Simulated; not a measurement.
A working input for InN (F-43m, 2 atoms in the cell) (DFT, PBE, plane waves, PAW files):

Input:
```yaml
# InN
crystal:
  lattice:
    - [0.00000000, 2.53823300, 2.53823300]
    - [2.53823300, 0.00000000, 2.53823300]
    - [2.53823300, 2.53823300, 0.00000000]
  atoms:
    - { symbol: In, position_ang: [0.00000000, 0.00000000, 0.00000000] }
    - { symbol: N, position_ang: [1.26911650, 1.26911650, 1.26911650] }
basis:
  ecutwfc: 420.0
kpoints:
  mp_grid: { grid: [15, 15, 15] }
hamiltonian:
  xc: pbe
  pseudopotentials: { paw: { folder: ./paw }, kind: paw }
scf:
  occupations: { method: cold, width: 0.272 }
output:
  forces: true
  eigenvalues: true
  stress: true
```

The run converged in 14 iterations: free energy E − TS (on the zero of these files) -5981.6679 eV; top of the valence band (on the code's own zero) 8.79 eV; gap on the k-point mesh 0.00 eV; pressure -1.88 GPa. Each of these slips is then made, one at a time:

(1)
```diff
-    - { symbol: N, position_ang: [1.26911650, 1.26911650, 1.26911650] }
+    - { symbol: N, position_ang: [0.25000072, 0.25000072, 0.25000072] }
```

(2)
```diff
-  xc: pbe
+  xc: pbe-sol
```

Question: What happens in each case?

Answer: 
(1) Fractional and Cartesian coordinates mixed up. The run converged in 9 iterations without an error; against the sound input the free energy goes up by 428 eV/atom, the pressure goes from -1.88 to 3127 GPa, the largest force goes from 0.000 to 4393 eV/Å and the gap on the mesh goes from 0.000 to 2.999 eV. The two atoms now sit almost on top of each other, where the PAW files don't hold, so these values only flag the slip and have no physical meaning.

(2) A value that the program does not know. The program stopped before any SCF iteration.
```
Error: YAML parse error: error: line 15 column 7: hamiltonian.xc: unknown variant `pbe-sol`, expected one of `lda`, `lda-pw`, `pw92`, `pbe`, `pbesol`, `rpbe`, `revpbe`, `blyp`, `pbe0`, `revpbe0`, `b3lyp`, `b3lyp5`, `hse06`, `wpbeh`, `hiss`, `lc_wpbe`, `cam_b3lyp`, `hf`, `r2scan`, `r2scanh`, `r2scan0`, `r2scan50`
  --> <input>:15:7
   |
1 [...]
```

The starting cell comes from a database of computed structures (which also holds hypothetical and non-ambient phases and stackings), without a prior relaxation at this level. Its lattice was rescaled by a random factor within 2.5 % of one. The program's pressure includes its estimate of the finite-basis (Pulay) stress.

Left out of this page: 3 runs of the series outside the window shown, repeating another row's setting, or not comparable.
